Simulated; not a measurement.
A geometry from early in the relaxation of the (113) surface of germanium, 1 pair of surface atoms bonded, C on one of 4 surface atoms, Cl on every dangling bond (bottom of the slab: built like the top, H on every dangling bond, free).

```xyz
36
Lattice="8.1459 0.0000 0.0000 2.0365 6.7542 0.0000 0.0000 0.0000 30.5000" Properties=species:S:1:pos:R:3 pbc="T T T"
Ge     0.7633     0.0496     9.5679
Ge     3.3063     0.0499     9.5636
Ge     4.0353     2.4189     9.9575
Ge     8.1836     2.4170     9.9601
Ge     2.0406     3.1059    11.2596
Ge     6.1056     3.0315    11.2326
Ge     6.0782     5.5176    11.6362
Ge     2.0682     5.5381    11.6520
Ge     4.0738     6.1325    13.0063
Ge     8.1460     6.1513    12.9544
Ge     6.1106     1.8434    13.4243
Ge     2.0351     1.8440    13.4206
Ge     4.0729     2.4561    14.7328
Ge     8.1459     2.4561    14.7328
Ge     8.1459     4.9121    15.1670
Ge     4.0729     4.9121    15.1670
Ge     6.1144     5.5239    16.4948
Ge     2.0321     5.5231    16.4892
Ge     8.1428     1.2360    16.8964
Ge     4.0715     1.2268    16.9472
Ge     6.1373     1.8664    18.2689
Ge     2.0001     1.8572    18.2528
Ge     1.9119     4.3134    18.7060
Ge     6.2499     4.3689    18.7413
C      8.2321     4.9850    19.8471
Ge     4.0503     4.9494    19.9365
Ge     1.2716     0.5632    20.3582
Ge     6.8239     0.4409    20.3273
H      2.3707     6.3320     8.1283
H      5.7766     6.3322     8.1263
H      4.0648     3.2220     8.6095
H      8.1545     3.2231     8.6137
Cl     8.1405     4.0985    21.3797
Cl     4.0684     3.8523    21.8398
Cl     1.8812     1.1633    22.3820
Cl     6.2601     1.1173    22.3505
```

Set-up: 36 atoms, 14.4 Å thick at the start with caps and adatoms; mesh 4x4x1; 0.025 eV smearing; dipole correction on; one frame; no symmetry held; no spin, no spin-orbit, no U.

Q: Which of the free atoms feel forces over three tenths of the largest with PBE, and what are they? Held atoms (counted from 1): 13, 14, 15, 16.

A: 

| atom | Fx (eV/Å) | Fy | Fz |
|---|---|---|---|
| Ge28 | -0.40 | -0.88 | -0.48 |
| Ge24 | 0.91 | 0.50 | 0.28 |
| Ge23 | -0.76 | 0.25 | 0.24 |
| Cl36 | -0.05 | -0.38 | -0.49 |
| C25 | 0.28 | 0.31 | -0.45 |
| Ge21 | 0.19 | -0.07 | 0.34 |
| Ge22 | -0.28 | -0.03 | 0.26 |
| Cl35 | -0.06 | -0.09 | -0.36 |
| H29 | -0.04 | -0.07 | 0.31 |
| H30 | 0.03 | -0.07 | 0.30 |
| Cl33 | 0.10 | 0.14 | -0.24 |
